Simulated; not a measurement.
Start from SnO in the litharge type structure (space group P4/nmm, No. 129; layered, stacked along the Cartesian z axis).

```
CELL_PARAMETERS angstrom
      3.79339     0.00000     0.00000
      0.00000     3.79339     0.00000
      0.00000     0.00000     4.76431
ATOMIC_POSITIONS crystal
  Sn 0.50000 0.00000 0.24059
  Sn 0.00000 0.50000 0.75941
  O  0.00000 0.00000 0.00000
  O  0.50000 0.50000 0.00000
```

Cartesian axes are those of the cell as printed.

Computed with plane-wave PAW DFT at the r2SCAN+rVV10 level (unnamed code 500 eV), spin-orbit coupling left out.

Strains are applied to the cell and any free atomic positions relax; under biaxial strain the out-of-plane vector relaxes too.

One change was made to it. Results:

The pressure (mean of the normal stresses, compression positive) goes from zero to -1.3 GPa; the volume per atom rises by 0.24 Å³ to 17.38 Å³.

Q: Name the change that was made.
(A) uniaxial strain ε_zz = −1.03 %
(B) isotropic strain +2.51 %
(C) isotropic strain −0.80 %
(D) biaxial strain +1.07 %, plane normal [001], relaxed out of plane

A: D, biaxial strain +1.07 %, plane normal [001], relaxed out of plane. For comparison, the pressure in the other runs: isotropic strain −0.80 % gives 1.3 GPa; isotropic strain +2.51 % gives -3.6 GPa; uniaxial strain ε_zz = −1.03 % gives 0.2 GPa.

The mesh was chosen for an insulator and is coarse for the gapless case. No phonon test of stability was made. All final runs are without spin polarisation.
